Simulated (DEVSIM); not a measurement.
Structure: Mo/ZrO2/SiO2/p-Si capacitor, at 250 K.

```csv
layer (left to right),material,thickness (nm),Na (cm⁻³)
1,ZrO2,9.70,-
2,SiO2,0.960,-
3,Si,800,5.2e17
```

Metal gate on the left, work function 4.6 eV. Fixed charge at the semiconductor interface -3.5e11 cm⁻² (in units of +e); no interface traps.

Constants are typed, rounded textbook-type inputs, not results; the design itself was drawn at random and stands for no fabricated device. Values at 300 K; Nc and Nv go as T^1.5, mobilities as T to minus their exponent, the gap by Varshni's rule with the affinity fixed.

```
parameter         ZrO2  SiO2        Si
----------------  ----  ----  --------
gap (eV)           5.7     9     1.124
affinity (eV)      2.6   0.9      4.05
permittivity        25   3.9      11.7
Nc (cm⁻³)            -     -   2.86e19
Nv (cm⁻³)            -     -    3.1e19
Varshni α (eV/K)     -     -  0.000473
Varshni β (K)        -     -       636
```

DEVSIM, 1D Poisson equation in equilibrium, Boltzmann statistics, complete ionisation; no quantum confinement or tunnelling. Metal contacts follow the ideal Schottky-Mott rule: no Fermi-level pinning, no interface dipoles.

Tabulate band edges, carrier densities and field at 0.3 V on the gate.

Energies count from the Fermi level of the right contact; mesh points crowd at the junctions.

```csv
x (μm),Ec (eV),Ev (eV),n (cm⁻³),p (cm⁻³),field (V/cm)
0.000,1.700,-4.000,< 1e2,< 1e2,160000
0.001167,1.719,-3.981,< 1e2,< 1e2,160000
0.003097,1.750,-3.950,< 1e2,< 1e2,160000
0.006166,1.800,-3.900,< 1e2,< 1e2,160000
0.008764,1.841,-3.858,< 1e2,< 1e2,160000
0.009814,3.569,-5.431,< 1e2,< 1e2,1000000
0.01029,3.619,-5.381,< 1e2,< 1e2,1000000
0.01143,0.529,-0.607,4.8e8,1.3e7,280000
0.01356,0.588,-0.549,3.1e7,2.1e8,270000
0.01776,0.693,-0.443,240000,2.7e10,230000
0.02688,0.873,-0.264,< 1e2,1.1e14,160000
0.05583,1.052,-0.085,< 1e2,4.6e17,4700
0.1037,1.054,-0.082,< 1e2,5.2e17,≈ 0
0.2077,1.054,-0.082,< 1e2,5.2e17,≈ 0
0.5057,1.054,-0.082,< 1e2,5.2e17,≈ 0
0.6613,1.054,-0.082,< 1e2,5.2e17,≈ 0
0.7403,1.054,-0.082,< 1e2,5.2e17,≈ 0
0.7766,1.054,-0.082,< 1e2,5.2e17,≈ 0
0.7986,1.054,-0.082,< 1e2,5.2e17,≈ 0
0.8055,1.054,-0.082,< 1e2,5.2e17,≈ 0
0.8087,1.054,-0.082,< 1e2,5.2e17,≈ 0
0.8107,1.054,-0.082,< 1e2,5.2e17,≈ 0
```
